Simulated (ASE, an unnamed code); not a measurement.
One thermal frame of CuGaSe2 (chalcopyrite), cell Ga16Cu16Se32, begun in the crystal structure [in the CHGNet run: it stayed crystalline; mean temperature 298 K (target 300 K); density 5.30 g/cm³, volume +5 % from the start crystal's], 300 K, computed in the unnamed code (plane waves, PAW) at several levels on the same positions and k-sampling (Γ only); no spin polarisation or spin-orbit coupling.

The frame comes from MD with CHGNet (ASE). The base level is PBE, large-core Se (cutoff 420 eV), whose static pressure on this k-sampling is 0.8 GPa. On the run's last frame a denser k-mesh moved the forces by 0.038 eV/Å rms, the static pressure by -0.57 GPa and the free energy by -46 meV/atom, which is about how far such values are converged. CHGNet's forces on these frames are only 0.67 times the DFT ones, so the atoms are displaced more than DFT's own dynamics would at this temperature. That check is the base level's. Differences between levels on one k-sampling err less than the absolute values. The r2SCAN run has a cutoff of 500 eV and treats the Se 3d electrons as valence, while the base keeps them in the core, so the differences hold both the change of functional and that of the core. Volume per atom 22.79 Å³.

```csv
level,static pressure less the base's (GPa),rms force change from the base (eV/Å),cost
"PBE, large-core Se",0,0,(base)
r2SCAN,[?],[?],very roughly 6 core-minutes
```

Problem. Complete the blanks.

Solution. 
- r2SCAN, static pressure less the base's (GPa): -2.7
- r2SCAN, rms force change from the base (eV/Å): 0.09

The unnamed code is a quantum-chemistry and plane-wave program.
